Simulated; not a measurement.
```
CELL_PARAMETERS angstrom
      3.56855     0.00000     0.00000
     -1.78428     3.09046     0.00000
      0.00000     0.00000    10.41923
ATOMIC_POSITIONS crystal
  As 0.66667 0.33333 0.43288
  As 0.33333 0.66667 0.56712
  As 0.33333 0.66667 0.93288
  As 0.66667 0.33333 0.06712
```

A hypothetical stacking of arsenic layers, not the stable grey (R-3m) form. No spin polarisation.

Level of theory: PBE-D3(BJ) (PAW; 420 eV plane waves; spin-orbit coupling left out). k-mesh 11×11×4 (Γ-centred); smearing 0.05 eV (Fermi–Dirac).

Q: Estimate the band gap.

A: 0.44 eV.

Q: What gap character (in this cell's own zone, which can be folded) does the calculation give?

A: Indirect, K–Γ (80 % along) → Γ–M (69 % along).

Each relaxation kept the symmetry of its starting cell; stability was not tested.
